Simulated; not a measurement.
```xyz
64
Lattice="11.4638 0.0002 0.0005 0.0002 11.4680 -0.0016 0.0005 -0.0016 11.4687" Properties=species:S:1:pos:R:3 pbc="T T T"
In     5.7316     0.0172     0.0727
Ga     8.5448     2.8700     0.0540
Ga     8.5447     0.0038     2.9301
In    -0.0005    -0.0437     0.0538
In     2.9211     2.8617     0.0041
In     5.7327     5.7118     0.0262
In     8.6250     8.5994     0.0831
Ga     2.9176    -0.0583     2.9109
Ga     5.7858     2.8131     2.9191
Ga     8.5641     5.7417     2.8894
Ga     5.7305     0.0248     5.6593
Ga     8.5055     2.8352     5.6731
In     8.5799     0.0231     8.5531
In    -0.0080     5.7785     0.0024
Ga     2.8288     8.5968     0.0261
In    -0.0482     2.8415     2.8941
In     2.8892     5.7810     2.8930
Ga     5.7265     8.6521     2.9221
In     0.0025    -0.0431     5.6874
Ga     2.9446     2.8446     5.7327
In     5.7322     5.7136     5.7085
Ga     8.6107     8.6255     5.6586
In     2.8868    -0.0276     8.5496
Ga     5.7287     2.8659     8.5457
In     8.5945     5.7051     8.5681
Ga    -0.0052     8.6318     2.8990
In     0.0052     5.7742     5.7292
Ga     2.8795     8.6333     5.6972
In    -0.0079     2.8900     8.5740
Ga     2.8702     5.7643     8.5830
In     5.6829     8.5974     8.5462
Ga     0.0589     8.5739     8.5634
P      7.2316     1.4732     1.5391
P      9.8846     4.3365     1.4308
P      9.8587     1.4010     4.3299
P      1.5357     1.3418     1.5301
P      4.3972     4.2099     1.5664
P      7.1296     7.1767     1.6053
P     10.0134    10.0665     1.6441
P      4.3256     1.4168     4.2861
P      7.2130     4.2376     4.2314
P      9.9772     7.2292     4.2138
P      7.0594     1.4930     7.0555
P      9.9277     4.2029     7.0266
P      9.9676     1.5046    10.1377
P      1.4018     7.3092     1.4657
P      4.2450     9.9588     1.4994
P      1.5218     4.2295     4.3792
P      4.3159     7.3189     4.3231
P      7.1527    10.0661     4.3040
P      1.4956     1.4882     7.0665
P      4.2478     4.2620     7.2310
P      7.2427     7.2387     7.0591
P     10.0543     9.8878     7.1513
P      4.3956     1.4714     9.9431
P      7.1498     4.1565    10.0207
P     10.0915     7.2461     9.9397
P      1.5037     9.9574     4.2360
P      1.5390     7.2455     7.1941
P      4.3144    10.0599     6.9644
P      1.5066     4.3854     9.9767
P      4.1668     7.1611    10.0565
P      7.1510    10.0203    10.0519
P      1.4345     9.9132    10.0218
```

The mixing enthalpy is taken against the end members in the zinc blende type, relaxed in the same cell and mesh.

Computed with PBE (plane waves to 420 eV, PAW). Spin–orbit coupling is left out; PBE gaps are too small against experiment. Its k-point mesh 2×2×2 shifted by 0.5, 0.5, 0.5, Fermi–Dirac width 0.01 eV.

Give the composition and order of this alloy cell, and its volume, bond lengths, mixing enthalpy and gap.

A 64-atom cell of (Ga,In)P started in the zinc blende structure, site fractions Ga 0.500, In 0.500, short-range order -0.02 among the nearest mixed sites of the first mixed sublattice (0 is random, a negative value favours unlike neighbours), space group P1 at the end.
```
Item                                                                                                   Result
----------------------------------------------------------  -------------------------------------------------
volume per atom                                                                                      23.56 Å³
In–P bonds (within 1.22 times the sum of covalent radii)         2.555 Å on average, from 2.523 to 2.592 (64)
Ga–P bonds (within 1.22 times the sum of covalent radii)         2.415 Å on average, from 2.374 to 2.460 (64)
mixing enthalpy per site of the mixed sublattice                                                       47 meV
departure of the mean lattice parameter from Vegard's line  under 0.15 %, inside the noise of the relaxations
PBE gap over the mesh and listed points off it                                                        0.78 eV
```
